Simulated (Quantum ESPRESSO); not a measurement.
Output of a Quantum ESPRESSO run (abridged):

```
     Message from routine setup:
     using ibrav=0 with symmetry is DISCOURAGED, use correct ibrav instead
     G-vector sticks info
     --------------------
     sticks:   dense  smooth     PW     G-vecs:    dense   smooth      PW
     Sum         949     481    145                21975     7809    1357

     bravais-lattice index     =            0
     lattice parameter (alat)  =       5.4587  a.u.
     unit-cell volume          =     162.6585 (a.u.)^3
     number of atoms/cell      =            2
     number of atomic types    =            2
     number of electrons       =        36.00
     number of Kohn-Sham states=           22
     kinetic-energy cutoff     =      50.0000  Ry
     charge density cutoff     =     400.0000  Ry
     scf convergence threshold =      1.0E-10
     mixing beta               =       0.7000
     number of iterations used =            8  plain     mixing
     Exchange-correlation= SLA  PW   PBE  PBE
                           (   1   4   3   4   0   0   0)

     crystal axes: (cart. coord. in units of alat)
               a(1) = (   1.000000   0.000000   0.000000 )
               a(2) = (   0.000000   1.000000   0.000000 )
               a(3) = (   0.000000   0.000000   1.000000 )

     reciprocal axes: (cart. coord. in units 2 pi/alat)
               b(1) = (  1.000000  0.000000  0.000000 )
               b(2) = (  0.000000  1.000000  0.000000 )
               b(3) = (  0.000000  0.000000  1.000000 )

     ./ga_pbe_v1.4.uspp.F.UPF
     Pseudo is Ultrasoft + core correction, Zval = 19.0
     Using radial grid of  871 points,  6 beta functions with:
     Q(r) pseudized with  8 coefficients,  rinner =    1.250   1.250   1.250
                                                       1.250   1.250

     ./co_pbe_v1.2.uspp.F.UPF
     Pseudo is Ultrasoft + core correction, Zval = 17.0
     Using radial grid of  863 points,  6 beta functions with:
     Q(r) pseudized with  8 coefficients,  rinner =    1.200   1.200   1.200
                                                       1.200   1.200

     atomic species   valence    mass     pseudopotential
     Ga               19.00    69.72300     Ga( 1.00)
     Co               17.00    58.93320     Co( 1.00)

     48 Sym. Ops., with inversion, found

   Cartesian axes

     site n.     atom                  positions (alat units)
         1        Ga     tau(   1) = (   0.5000000   0.5000000   0.5000000  )
         2        Co     tau(   2) = (   0.0000000   0.0000000   0.0000000  )

     number of k points=    35  Gaussian smearing, width (Ry)=  0.0073
                       cart. coord. in units 2pi/alat
        k(    1) = (   0.0000000   0.0000000   0.0000000), wk =   0.0027435
        k(    2) = (   0.0000000   0.0000000   0.1111111), wk =   0.0164609
        k(    3) = (   0.0000000   0.0000000   0.2222222), wk =   0.0164609
   [... 32 lines left out ...]

     Dense  grid:    21975 G-vectors     FFT dimensions: (  36,  36,  36)

     Smooth grid:     7809 G-vectors     FFT dimensions: (  25,  25,  25)

     Initial potential from superposition of free atoms

     starting charge      34.0000, renormalised to      36.0000

     Self-consistent Calculation

     iteration #  1     ecut=    50.00 Ry     beta= 0.70
     Davidson diagonalization with overlap
     ethr =  1.00E-02,  avg # of iterations =  2.8

     total energy              =    -705.24612607 Ry
     estimated scf accuracy    <      14.46849817 Ry

     iteration #  2     ecut=    50.00 Ry     beta= 0.70
     Davidson diagonalization with overlap
     ethr =  1.00E-02,  avg # of iterations =  3.0

     total energy              =    -710.21916326 Ry
     estimated scf accuracy    <      28.08228409 Ry

     iteration #  3     ecut=    50.00 Ry     beta= 0.70
     Davidson diagonalization with overlap
     ethr =  1.00E-02,  avg # of iterations =  3.0

     total energy              =    -713.19260319 Ry
     estimated scf accuracy    <       4.34031616 Ry

   [... 7 blocks of this kind left out ...]

     iteration # 11     ecut=    50.00 Ry     beta= 0.70
     Davidson diagonalization with overlap
     ethr =  5.25E-11,  avg # of iterations =  2.8

     total energy              =    -713.86752413 Ry
     estimated scf accuracy    <          4.0E-09 Ry

     iteration # 12     ecut=    50.00 Ry     beta= 0.70
     Davidson diagonalization with overlap
     ethr =  1.11E-11,  avg # of iterations =  1.7

     End of self-consistent calculation

          k = 0.0000 0.0000 0.0000 (   949 PWs)   bands (ev):

   -76.9939 -76.7464 -76.7464 -76.7464 -40.3031 -40.3031 -40.3031   2.6112
     2.6112   2.9542   2.9542   2.9542   5.6724  15.1821  15.1821  16.9612
    16.9612  16.9612  22.8305  22.8305  22.8305  28.6166

          k = 0.0000 0.0000 0.1111 (   973 PWs)   bands (ev):

   -76.9938 -76.7467 -76.7466 -76.7466 -40.3074 -40.3028 -40.3028   2.6175
     2.6426   2.9427   2.9427   2.9567   5.9047  15.1290  15.2074  16.8121
    16.8121  16.9618  21.2964  23.2343  23.2343  28.6575

   [... 33 blocks of this kind left out ...]

     the Fermi energy is    17.6947 ev

!    total energy              =    -713.86752413 Ry
     estimated scf accuracy    <          3.3E-11 Ry
     smearing contrib. (-TS)   =      -0.00045146 Ry
     internal energy E=F+TS    =    -713.86707267 Ry

     The total energy is F=E-TS. E is the sum of the following terms:
     one-electron contribution =    -445.59568240 Ry
     hartree contribution      =     245.87201382 Ry
     xc contribution           =     -81.38883814 Ry
     ewald contribution        =    -432.75456594 Ry

     convergence has been achieved in  12 iterations

     Forces acting on atoms (cartesian axes, Ry/au):

     atom    1 type  1   force =     0.00000000    0.00000000    0.00000000
     atom    2 type  2   force =     0.00000000    0.00000000    0.00000000

     Total force =     0.000000     Total SCF correction =     0.000000

          total   stress  (Ry/bohr**3)                   (kbar)     P=      -18.84
  -0.00012806   0.00000000   0.00000000          -18.84        0.00        0.00
   0.00000000  -0.00012806   0.00000000            0.00      -18.84        0.00
   0.00000000   0.00000000  -0.00012806            0.00        0.00      -18.84

   JOB DONE.
```

Task: Reconstruct the input of this run.

Result: Other spellings and defaults could give the same log, and not every line can be read from it. The input that was run (DFT, PBE, plane waves, GBRV 1.5 ultrasoft (PBE) pseudopotentials):

```fortran
&control
 calculation = 'scf'
 outdir = './tmp/'
 pseudo_dir = './'
 tprnfor = .true.
 tstress = .true.
/
&system
 ibrav = 0
 nat = 2
 ntyp = 2
 ecutwfc = 50
 ecutrho = 400
 occupations = 'smearing'
 smearing = 'gauss'
 degauss = 0.0073499
/
&electrons
 conv_thr = 1e-10
/
ATOMIC_SPECIES
Ga    69.7230  ga_pbe_v1.4.uspp.F.UPF
Co    58.9332  co_pbe_v1.2.uspp.F.UPF
ATOMIC_POSITIONS crystal
Ga    0.5000000000    0.5000000000    0.5000000000
Co    0.0000000000    0.0000000000    0.0000000000
K_POINTS automatic
9 9 9  0 0 0
CELL_PARAMETERS angstrom
   2.8886400000     0.0000000000     0.0000000000
   0.0000000000     2.8886400000     0.0000000000
   0.0000000000     0.0000000000     2.8886400000
```

The starting cell has typed, rounded lattice constants, without a prior relaxation at this level. Its lattice was rescaled by up to half a per cent. Spin polarisation is off.
